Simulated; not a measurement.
# Relaxation of the atoms of a (001) slab of AlN (cut from a parent of space group no. 216; 8 atoms in the cell) at several settings

```yaml
crystal:
  lattice:
    - [3.08864, 0.00000, 0.00000]
    - [-3.08864, 3.08864, 0.00000]
    - [0.00000, 0.00000, 19.64400]
  atoms:
    - { symbol: Al, position: [0.01208, 0.00463, 0.47274] }
    - { symbol: Al, position: [0.00142, 0.50231, 0.36129] }
    - { symbol: Al, position: [0.99571, 0.99887, 0.69483] }
    - { symbol: Al, position: [0.01354, 0.50686, 0.58432] }
    - { symbol: N, position: [0.50020, 0.49170, 0.30305] }
    - { symbol: N, position: [0.47923, 0.99164, 0.41651] }
    - { symbol: N, position: [0.49888, 0.50376, 0.52789] }
    - { symbol: N, position: [0.49894, 0.00023, 0.63937] }
```

Base: the program with PBE, PAW files. Its settings: kpoints.mp_grid.grid = 15 11 1; hamiltonian.xc = pbe; hamiltonian.pseudopotentials = {kind: paw} (the program's default PAW files); scf.occupations.method = fermi_dirac; scf.occupations.width = 0.1 eV; efield.axis = 3; efield.dipole_correction = true.

Each line gives the change from the base single point and the result:

- atoms moved at random; relax: default → atoms; relax.f_tol: default → 0.005 eV/Å: largest force (vector length) 0.001 eV/Å; relaxation steps 6; free energy against the base single point -40.2 meV/atom.
- atoms moved at random; relax: default → atoms; relax.f_tol: default → 0.1 eV/Å: largest force (vector length) 0.077 eV/Å; relaxation steps 4; free energy against the base single point -40.2 meV/atom.
- atoms moved at random; relax: default → atoms; relax.f_tol: default → 0.03 eV/Å: largest force (vector length) 0.008 eV/Å; relaxation steps 5; free energy against the base single point -40.2 meV/atom.

The starting cell comes from a database of computed structures (which also holds hypothetical and non-ambient phases and stackings), without a prior relaxation at this level. The slab is cut from that crystal, and its faces are unrelaxed in the base run only. Its atoms were displaced at random. Spin polarisation is off, though cut faces can carry moments; the slab shows no gap. In the base run, forces exceed 1 eV/Å.

Keys are those of the program.
